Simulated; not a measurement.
Substrate model: C(100) 2x1 dimer surface, 2 rows of 3 dimers, 6 layers, bottom layer H-capped and fixed; cell 10.1 x 7.5 Å; about 4 Å thick over the host's atoms, 24 atoms held. The numbers are results of PBE-D3(BJ) (plane waves to 420 eV, PAW), not measurements. Sampling: 1x2x1 k points. The slab states were run without spin polarisation. Slab thickness, cell and mesh are as stated and are not converged limits. Energies are static: no zero-point or thermal part.

Step: CH4 dissociates at its C-H bond, C on C and H on C (intradimer). Start, atoms near the reaction:

```csv
atom,x (Å),y (Å),z (Å)
C(5),4.401,1.887,4.721
C(15),2.579,3.144,6.277
C(19),4.401,4.401,4.721
C(21),4.401,3.144,3.731
C(42),6.223,0.629,6.279
C(43),7.611,0.629,6.278
C(44),5.743,1.886,5.584
C(45),8.091,1.886,5.582
C(46),6.917,1.886,4.566
C(47),9.432,1.886,4.720
C(56),6.226,3.144,6.274
C(57),7.613,3.144,6.280
C(58),5.743,4.401,5.584
C(59),8.091,4.401,5.582
C(60),6.917,4.402,4.566
C(61),9.432,4.402,4.720
C(62),6.917,3.144,3.764
C(70),6.223,5.659,6.279
C(71),7.611,5.659,6.278
C(a0),4.603,2.974,9.261
H(a1),5.147,2.047,9.045
H(a2),5.286,3.826,9.168
H(a3),4.197,2.934,10.277
H(a4),3.776,3.088,8.549
```

An image on its path:

```
atom   x (Å)  y (Å)  z (Å)
-----  -----  -----  -----
C(5)   4.388  1.882  4.701
C(15)  2.574  3.144  6.267
C(19)  4.388  4.406  4.701
C(21)  4.393  3.144  3.719
C(42)  6.193  0.633  6.265
C(43)  7.585  0.633  6.273
C(44)  5.707  1.899  5.568
C(45)  8.060  1.909  5.616
C(46)  6.901  1.915  4.600
C(47)  9.417  1.892  4.731
C(56)  5.996  3.145  6.420
C(57)  7.632  3.144  6.447
C(58)  5.707  4.389  5.567
C(59)  8.060  4.379  5.616
C(60)  6.901  4.373  4.600
C(61)  9.417  4.396  4.731
C(62)  6.910  3.144  3.772
C(70)  6.194  5.655  6.265
C(71)  7.585  5.655  6.273
C(a0)  5.319  3.152  7.811
H(a1)  7.729  3.143  7.534
H(a2)  5.515  4.066  8.395
H(a3)  5.579  2.291  8.450
H(a4)  4.227  3.107  7.672
```

Q: Which atoms feel the largest forces, and does the image come before the top or after it?

A: 
| atom | Fx | Fy | Fz (eV/Å) |
|---|---|---|---|
| H(a1) | 1.48 | 0.01 | -0.03 |
| H(a3) | 0.17 | 0.00 | -0.32 |
| H(a2) | 0.16 | -0.03 | -0.29 |
The image lies after the top, -3.17 eV over the start.
